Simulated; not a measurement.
CdSe in the wurtzite type, held in plane at the (0001) lattices named and relaxed along the normal at PBE; compressive side. Left out are strains over 5 %, unequal in-plane strains and gaps under 0.1 eV.

Level of theory: PBE (plane waves to 420 eV, PAW). Spin–orbit coupling is left out; PBE gaps are too small against experiment.

```json
[
 {"in-plane lattice of": "CdS", "in-plane strain (%)": "-4.260", "PBE gap (eV)": "0.43"},
 {"in-plane lattice of": "CdSe -3 %", "in-plane strain (%)": "-3.000", "PBE gap (eV)": "0.49"},
 {"in-plane lattice of": "MgSe", "in-plane strain (%)": "-2.870", "PBE gap (eV)": "0.49"},
 {"in-plane lattice of": "CdSe -2 %", "in-plane strain (%)": "-2.000", "PBE gap (eV)": "withheld"},
 {"in-plane lattice of": "CdS +3 %", "in-plane strain (%)": "-1.380", "PBE gap (eV)": "0.53"}
]
```

Question: Fit y = a + b x to the rows shown by least squares, with x the second column and y the third, and predict the withheld row.

Answer: The fit gives a = 0.584 and b = 0.0343, with a root-mean-square miss of 0.007 on the rows shown. At x = -2.000 it predicts 0.52; the run gives 0.52, a miss of 0.00.
